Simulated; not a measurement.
Start of a relaxation of Ag-slab on Ti-slab (a run towards one local minimum of the spacing) (facing atoms over hollows or bridges; layers strained to one cell):

```yaml
crystal:
  lattice:
    - [2.87922, 0.00000, 0.00000]
    - [-1.43961, 2.49348, 0.00000]
    - [0.00000, 0.00000, 34.19900]
  atoms:
    - { symbol: Ti, position: [0.33333, 0.66667, 0.26317] }
    - { symbol: Ti, position: [0.66667, 0.33333, 0.33042] }
    - { symbol: Ti, position: [0.33333, 0.66667, 0.39767] }
    - { symbol: Ti, position: [0.66667, 0.33333, 0.46493] }
    - { symbol: Ag, position: [0.33333, 0.66667, 0.53072] }
    - { symbol: Ag, position: [0.66667, 0.33333, 0.59943] }
    - { symbol: Ag, position: [0.00000, 0.00000, 0.66814] }
    - { symbol: Ag, position: [0.33333, 0.66667, 0.73685] }
```

All values below come from PBE+D3(BJ) (plane waves to 420 eV, PAW). Scalar-relativistic, without spin–orbit coupling; the runs are not spin-polarised. Its k-point mesh 18×18×1, Fermi–Dirac width 0.05 eV. A dipole correction is on.

Held fixed: the whole cell; x and y of atoms 7, 8 are held; free forces relaxed under 0.012 eV/Å.

**Question.** What does it relax into, and how much energy is released?

**Answer.** The energy falls by 0.068 eV, and the end has space group P3m1, which the start had and the run cannot lower; the largest move of an atom within the cell is 0.086 Å (Ti4).

```yaml
crystal:
  lattice:
    - [2.87922, 0.00000, 0.00000]
    - [-1.43961, 2.49348, 0.00000]
    - [0.00000, 0.00000, 34.19900]
  atoms:
    - { symbol: Ti, position: [0.33333, 0.66667, 0.26453] }
    - { symbol: Ti, position: [0.66667, 0.33333, 0.32796] }
    - { symbol: Ti, position: [0.33333, 0.66667, 0.39744] }
    - { symbol: Ti, position: [0.66667, 0.33333, 0.46241] }
    - { symbol: Ag, position: [0.33333, 0.66667, 0.53092] }
    - { symbol: Ag, position: [0.66667, 0.33333, 0.60060] }
    - { symbol: Ag, position: [0.00000, 0.00000, 0.66917] }
    - { symbol: Ag, position: [0.33333, 0.66667, 0.73828] }
```
